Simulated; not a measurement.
A self-consistent single point of TiTc (P4mm, 2 atoms in the cell) with the unnamed code.

Computed with PBEsol, default PAW files made with PBE (plane waves; the unnamed code).

The change in words: lattice scaled by 0.98; kpoints.mp_grid.grid: 11 11 11 → 9 9 9. Reference geometry:
```
CELL_PARAMETERS angstrom
      3.10375     0.00000     0.00000
      0.00000     3.10375     0.00000
      0.00000     0.00000     3.10375
ATOMIC_POSITIONS crystal
  Ti 0.50000 0.50000 0.51611
  Tc 0.00000 0.00000 0.00000
```

Reference input (self-consistent single point, DFT, PBEsol, plane waves, default PAW files made with PBE): basis.ecutwfc = 500 eV; kpoints.mp_grid.grid = 11 11 11; hamiltonian.xc = pbesol; hamiltonian.pseudopotentials = {kind: paw} (the program's default PAW files); scf.occupations.method = fermi_dirac; scf.occupations.width = 0.1 eV. This run's input differs from it in these lines:

Unnamed-code input:
```diff
@@ -2,7 +2,7 @@
   lattice:
-    - [3.103753, 0.000000, 0.000000]
-    - [0.000000, 3.103753, 0.000000]
-    - [0.000000, 0.000000, 3.103753]
+    - [3.041678, 0.000000, 0.000000]
+    - [0.000000, 3.041678, 0.000000]
+    - [0.000000, 0.000000, 3.041678]
   atoms:
-    - { symbol: Ti, position_ang: [1.551877, 1.551877, 1.601878] }
+    - { symbol: Ti, position_ang: [1.520839, 1.520839, 1.569840] }
     - { symbol: Tc, position_ang: [0.000000, 0.000000, 0.000000] }
@@ -11,3 +11,3 @@
 kpoints:
-  mp_grid: { grid: [11, 11, 11] }
+  mp_grid: { grid: [9, 9, 9] }
 hamiltonian:
```

Output, abridged:

```
SCF iter   1: F=—  HF=-7812.940855 eV  |F-HF|=—  |Δ(HF+E_count)|=         —  Δρ=6.69e-2  dr2=1.06e0  ethr=3.10e-3  ⟨swp⟩=4.9  Hψ=5484  notcnv=0
all-band conjugate gradients solve this SCF's bands
preconditioner: auto → none
SCF iter   2: F=—  HF=-7812.654853 eV  |F-HF|=—  |Δ(HF+E_count)|=   2.86e-1  Δρ=3.38e-2  dr2=2.60e-1  ethr=3.10e-3  ⟨swp⟩=2.7  Hψ=2526  notcnv=0
SCF iter   3: F=—  HF=-7812.574950 eV  |F-HF|=—  |Δ(HF+E_count)|=   7.99e-2  Δρ=3.25e-3  dr2=1.61e-3  ethr=9.65e-4  ⟨swp⟩=2.9  Hψ=2681  notcnv=0
SCF iter   4: F=—  HF=-7812.575430 eV  |F-HF|=—  |Δ(HF+E_count)|=   4.80e-4  Δρ=8.14e-4  dr2=2.80e-4  ethr=5.98e-6  ⟨swp⟩=2.0  Hψ=2019  notcnv=0
SCF iter   5: F=—  HF=-7812.575352 eV  |F-HF|=—  |Δ(HF+E_count)|=   7.72e-5  Δρ=2.46e-4  dr2=2.30e-5  ethr=1.04e-6  ⟨swp⟩=2.0  Hψ=2113  notcnv=0
SCF iter   6: F=—  HF=-7812.575353 eV  |F-HF|=—  |Δ(HF+E_count)|=   2.42e-7  Δρ=3.26e-5  dr2=1.73e-7  ethr=8.54e-8  ⟨swp⟩=2.0  Hψ=1805  notcnv=0
SCF iter   7: F=-7812.575353 eV  HF=-7812.575353 eV  |F-HF|=6.98e-10  |Δ(HF+E_count)|=   1.73e-9  Δρ=6.88e-6  dr2=5.97e-9  ethr=3.70e-10  ⟨swp⟩=4.1  Hψ=4169  notcnv=0
SCF 1 converged in 7 iterations: F = -7812.575353 eV  dr2 = 5.97e-9
Free energy (F): -7812.575353 eV
Internal energy: -7812.526548 eV  (E = F + TS)
E sigma→0 (E₀):  -7812.550950 eV
Entropy (-TS):   -0.048805 eV (-24.403 meV/atom)
Fermi energy:    19.359043 eV
--- Forces (eV/Å), atoms counted from 1 ---
  atom   1  Ti     0.00000000     0.00000000    -0.46053178
  atom   2  Tc     0.00000000     0.00000000     0.46054086
--- Stress (GPa, compression-positive) ---
        6.409145       0.000000       0.000000
        0.000000       6.409145       0.000000
        0.000000       0.000000       6.155268
  P = ⅓ Tr σ = 6.3245 GPa (63.245 kbar)
  The stress holds the Pulay correction. Without it, at fixed plane waves, as pw.x and ABINIT print it: P = 6.2941 GPa
```

The run converged in 7 iterations. Against the reference run the free energy falls by 9.0 meV/atom, the pressure goes from -6.69 to 6.32 GPa and the largest force goes from 0.379 to 0.461 eV/Å. The lattice and the k-mesh changed together, so the small fall in energy is not that of compression alone: in this metal the coarser mesh can account for much of it.

The starting cell comes from a database of computed structures (which also holds hypothetical and non-ambient phases and stackings), without a prior relaxation at this level. Its lattice was rescaled by up to half a per cent. One atom was moved a little off its site on purpose. For this run, on top of that: lattice scaled by 0.98. Spin polarisation is off. With a pressure of about 6 GPa the cell is away from its equilibrium volume at this level. The unnamed code's pressure includes its estimate of the finite-basis (Pulay) stress.
